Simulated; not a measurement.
# Step by step: formation energy of CsAu (CsCl type, Pm-3m) from the elements

This concerns the formation energy of CsAu (CsCl type, Pm-3m) from the elements. Reaction: Cs (bcc) + Au (fcc) → CsAu (CsCl type). Negative: the products are lower in energy. The value is per atom of the solid.

CsAu (CsCl type, Pm-3m), 2 atoms in the cell. Conventional cell: a = b = c = 4.3658 Å, α = β = γ = 90.00°.

The program with PAW potentials; structures come from PBE relaxations, nuclei static, no net charge. The program runs with its default PAW set. A dispersion term (D3(BJ), or D4 for r2SCAN) was computed beside these levels and is taken off wherever the name lacks it. Spin-orbit coupling is left out.

Total energies of the cells in eV, at zero smearing width. They compare only within one column; the weights balance every element.

| cell | atoms | weight | PBE |
|---|---|---|---|
| CsAu (CsCl type) | 2 | +1 | -18820.73345 |
| Cs (bcc) | 1 | −1 | -5670.76422 |
| Au (fcc) | 1 | −1 | -13149.32848 |

PBE: (-18820.73345) − (-5670.76422) − (-13149.32848) = -0.641 eV; dividing by 2 atoms gives -0.32 eV/atom.

What follows from the PBE value: A formula unit of CsAu has 2 atoms, so it forms with -0.3204 × 2 = -0.641 eV, or -61.8 kJ/mol at 96.485 kJ/mol per eV.
